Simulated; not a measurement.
A 53-atom cell of Al vacancy in RuAl (Pm-3m), charge 0, off equilibrium (a step of a relaxation). Level of theory: PBE, PAW (plane waves to 420 eV). 4×4×4 shifted k-points, no spin polarisation. The relaxation began from host sites. No random moves were made, so the site's symmetry is held.

```
53
Lattice="9.012 0.000 0.000 0.000 9.012 0.000 0.000 0.000 9.012" Properties=species:S:1:pos:R:3 pbc="T T T"
Ru     1.502     1.502     1.502
Al     0.000     0.000     3.004
Ru     1.502     1.502     4.506
Al     0.000     0.000     6.008
Ru     1.502     1.502     7.510
Al     0.000     3.004     0.000
Ru     1.502     4.506     1.502
Al     0.000     3.004     3.004
Ru     1.502     4.506     4.506
Al     0.000     3.004     6.008
Ru     1.502     4.506     7.510
Al     0.000     6.008     0.000
Ru     1.502     7.510     1.502
Al     0.000     6.008     3.004
Ru     1.502     7.510     4.506
Al     0.000     6.008     6.008
Ru     1.502     7.510     7.510
Al     3.004     0.000     0.000
Ru     4.506     1.502     1.502
Al     3.004     0.000     3.004
Ru     4.506     1.502     4.506
Al     3.004     0.000     6.008
Ru     4.506     1.502     7.510
Al     3.004     3.004     0.000
Ru     4.506     4.506     1.502
Al     3.004     3.004     3.004
Ru     4.506     4.506     4.506
Al     3.004     3.004     6.008
Ru     4.506     4.506     7.510
Al     3.004     6.008     0.000
Ru     4.506     7.510     1.502
Al     3.004     6.008     3.004
Ru     4.506     7.510     4.506
Al     3.004     6.008     6.008
Ru     4.506     7.510     7.510
Al     6.008     0.000     0.000
Ru     7.510     1.502     1.502
Al     6.008     0.000     3.004
Ru     7.510     1.502     4.506
Al     6.008     0.000     6.008
Ru     7.510     1.502     7.510
Al     6.008     3.004     0.000
Ru     7.510     4.506     1.502
Al     6.008     3.004     3.004
Ru     7.510     4.506     4.506
Al     6.008     3.004     6.008
Ru     7.510     4.506     7.510
Al     6.008     6.008     0.000
Ru     7.510     7.510     1.502
Al     6.008     6.008     3.004
Ru     7.510     7.510     4.506
Al     6.008     6.008     6.008
Ru     7.510     7.510     7.510
```

Task: Which atoms (counted from 1) feel the largest forces, and how much energy is released by the end of this relaxation?

Result: 
| atom | Fx | Fy | Fz | size (eV/Å) |
|---|---|---|---|---|
| Ru1 | -0.27 | -0.27 | -0.27 | 0.47 |
| Ru5 | -0.27 | -0.27 | 0.27 | 0.47 |
| Ru13 | -0.27 | 0.27 | -0.27 | 0.47 |
| Ru17 | -0.27 | 0.27 | 0.27 | 0.47 |
| Ru49 | 0.27 | 0.27 | -0.27 | 0.47 |
| Ru53 | 0.27 | 0.27 | 0.27 | 0.47 |
| Ru41 | 0.27 | -0.27 | 0.27 | 0.47 |
| Ru37 | 0.27 | -0.27 | -0.27 | 0.47 |
Relaxation lowers the energy by 0.14 eV.
